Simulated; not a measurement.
## Equilibrium lattice constant a of Nb3Si (model structure, started from the A15 type, Pm-3n, No. 223, 8 atoms in the cell) at several levels of theory

No measured value is used here.

```csv
level (code),value (Å)
PBE,5.113
PBEsol,5.061
PBE-D3(BJ),…
```

What belongs in the gaps?


- PBE-D3(BJ), value (Å): 5.050

The program's density-functional and Hartree–Fock values are scalar-relativistic unless marked +SOC, with PAW data made under PBE.

A model structure was made by putting elements into a prototype or built by hand; it is no filed structure, need not be a known phase, and can be a saddle point held by its symmetry.
